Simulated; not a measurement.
Unnamed-code run on NaMgF₃ (Pm-3m, 5 atoms in the cell): self-consistent single point.

Level of theory: PBE0, default PAW files made with PBE (plane waves; the unnamed code).

```
CELL_PARAMETERS angstrom
      3.96427     0.00000     0.00000
      0.00000     3.96427     0.00000
      0.00000     0.00000     3.96427
ATOMIC_POSITIONS crystal
  Na 0.00000 0.00000 0.00000
  Mg 0.50000 0.50000 0.50000
  F  0.50000 0.50000 0.00000
  F  0.00000 0.50000 0.50000
  F  0.50000 0.00000 0.50000
```

Reference input (self-consistent single point, DFT, HSE06, plane waves, default PAW files made with PBE): basis.ecutwfc = 30.9 Ry; kpoints.mp_grid.grid = 4 4 4; hamiltonian.xc = hse06; hamiltonian.pseudopotentials = {kind: paw} (the program's default PAW files); scf.occupations.method = fixed. This run's input differs from it in these lines:

Unnamed-code input:
```diff
@@ -17,3 +17,3 @@
 hamiltonian:
-  xc: hse06
+  xc: pbe0
   pseudopotentials: { kind: paw }
```

Log, with long lists cut:

```
   [... inner SCF lines left out ...]
SCF 1 stopped early in 2 iterations: F = -5842.913521 eV  dr2 = 3.08e-5
Functional: x = 0.75 pbe(κ = 0.804, μ = 0.2195149727645171) + 0.25 exact, c = pbe(β = 0.06672455060314922)
Exchange kernel: α = 0.2500, full range, Wigner–Seitz truncation, v(0) = 8617.6721 eV·Å³, q-mesh 4×4×4, nearest image of the exchange supercell L = 15.86 Å, …
SCF 2 stopped early in 6 iterations: F = -5843.611587 eV  dr2 = 5.98e-6
hybrid outer 1: dexx = +1.188e-2 eV, tail = 9.03e-5 eV
Exchange kernel: α = 0.2500, full range, Wigner–Seitz truncation, v(0) = 8617.6721 eV·Å³, q-mesh 4×4×4, nearest image of the exchange supercell L = 15.86 Å, …
SCF 3 converged in 4 iterations: F = -5843.611859 eV  dr2 = 4.06e-9
hybrid outer 2: dexx = +7.196e-7 eV, tail = 6.35e-8 eV, Δε = 2.99e-3 eV (about 1.49e-4 eV left of the loop's levels)
the search or the solves at the SCF's close seem to have found levels that the self-consistency loop had missed (the run counts 1) …
hybrid SCF converged: 2 outer / 10 inner (+2 warm-up), last move |dexx| = 7.20e-7 eV, tail = 6.35e-8 eV
Stability not checked (fock_operator)
Free energy (F): -5843.611859 eV
Frozen-core exchange: fock
Internal energy: -5843.611859 eV  (E = F + TS)
E sigma→0 (E₀):  -5843.611859 eV
Fermi energy:    -0.660468 eV
--- Forces (eV/Å), atoms counted from 1 ---
  atom   1  Na    -0.00000000    -0.00000000     0.00000000
   [... zero for the other atoms too ...]
--- Stress (GPa, compression-positive) ---
       -3.057744      -0.000000       0.000000
        0.000000      -3.057744       0.000000
        0.000000       0.000000      -3.057744
  P = ⅓ Tr σ = -3.0577 GPa (-30.577 kbar)
  The stress holds the Pulay correction. Without it, at fixed plane waves, as pw.x and ABINIT print it: P = -3.2989 GPa
```

The run converged, with 12 iterations in all over 3 SCF loops. Against the reference run the pressure moves little (-3.01 to -3.06 GPa) and the gap on the mesh goes from 8.052 to 8.822 eV.

This is the ideal cubic perovskite, the high-temperature form of NaMgF₃; at room temperature the compound is orthorhombic (Pnma), with tilted octahedra. The forces vanish here by symmetry, which doesn't show that the cubic structure is stable. The starting cell comes from a database of computed structures (which also holds hypothetical and non-ambient phases and stackings), without a prior relaxation at this level. Its lattice was rescaled by a random factor within 2.5 % of one. With a pressure of about -3 GPa the cell is away from its equilibrium volume at this level. The unnamed code's pressure includes its estimate of the finite-basis (Pulay) stress.

Cost on one core of a shared machine: roughly 30 s.
